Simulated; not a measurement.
Start of a relaxation of Ga(As,Sb) alloy cell Ga8As3Sb5 (zinc blende start), prepared with a machine-learned potential:

```
CELL_PARAMETERS angstrom
     -6.04229     6.04260     6.04216
      6.04229    -6.04248     6.04205
      6.04229     6.04248    -6.04205
ATOMIC_POSITIONS crystal
  Ga 0.99984 0.25012 0.76095
  Ga 0.99996 0.49799 0.49951
  Ga 0.98634 0.75020 0.24854
  Ga 0.23772 0.00155 0.75218
  Ga 0.98681 0.99798 0.98673
  Ga 0.26228 0.26447 0.51384
  Ga 0.25236 0.50263 0.23846
  Ga 0.51319 0.74991 0.76117
  Ga 0.24764 0.73610 0.00027
  Ga 0.51366 0.01220 0.51386
  Ga 0.50004 0.24955 0.24803
  Ga 0.73825 0.48803 0.75153
  Ga 0.50016 0.51111 0.00028
  Ga 0.76175 0.76328 0.49978
  Ga 0.75232 0.98898 0.23851
  Ga 0.74768 0.23620 0.98666
  As 0.25000 0.49385 0.99385
  Sb 0.25638 0.75231 0.75436
  Sb 0.25000 0.00196 0.50196
  Sb 0.50189 0.25615 0.99593
  Sb 0.24362 0.24798 0.24594
  As 0.50330 0.50345 0.75750
  Sb 0.50630 0.75190 0.50389
  As 0.75000 0.99875 0.99875
  Sb 0.50422 0.99597 0.25010
  As 0.75603 0.25199 0.75334
  Sb 0.75000 0.50638 0.50638
  Sb 0.99370 0.74759 0.99560
  As 0.74397 0.74731 0.24597
  As 0.99670 0.00420 0.75015
  Sb 0.99811 0.24404 0.50426
  Sb 0.99578 0.49588 0.24175
```

Computed with PBE (plane waves to 420 eV, PAW). No spin–orbit coupling. Its k-point mesh 3×3×3, Fermi–Dirac width 0.01 eV.

Held fixed: nothing of the cell; free forces relaxed under 0.03 eV/Å.

Question: What does it relax into, and how much energy is released?

Answer: The energy falls by 0.043 eV, and the end has space group C2, which the start had and the run cannot lower.

```
CELL_PARAMETERS angstrom
     -6.04247     6.04064     6.03960
      6.04247    -6.03978     6.03874
      6.04247     6.03978    -6.03874
ATOMIC_POSITIONS crystal
  Ga 0.99960 0.25086 0.76017
  Ga 0.99992 0.49729 0.49879
  Ga 0.98650 0.75125 0.24870
  Ga 0.23610 0.00158 0.75322
  Ga 0.98733 0.99678 0.98592
  Ga 0.26390 0.26712 0.51548
  Ga 0.25357 0.50433 0.23891
  Ga 0.51267 0.74859 0.75944
  Ga 0.24643 0.73533 0.00075
  Ga 0.51350 0.01220 0.51475
  Ga 0.50008 0.24887 0.24737
  Ga 0.73851 0.48720 0.75262
  Ga 0.50040 0.51057 0.00126
  Ga 0.76149 0.76411 0.49869
  Ga 0.75379 0.99028 0.23755
  Ga 0.74621 0.23376 0.98649
  As 0.25000 0.49586 0.99586
  Sb 0.25352 0.75048 0.75390
  Sb 0.25000 0.00419 0.50419
  Sb 0.49994 0.25244 0.99611
  Sb 0.24648 0.25038 0.24696
  As 0.50480 0.50440 0.75870
  Sb 0.50637 0.75311 0.50297
  As 0.75000 0.99493 0.99493
  Sb 0.50369 0.99596 0.25028
  As 0.75358 0.24986 0.75454
  Sb 0.75000 0.50405 0.50405
  Sb 0.99363 0.74659 0.99674
  As 0.74642 0.75095 0.24628
  As 0.99520 0.00389 0.74959
  Sb 0.00006 0.24617 0.50250
  Sb 0.99631 0.49660 0.24227
```
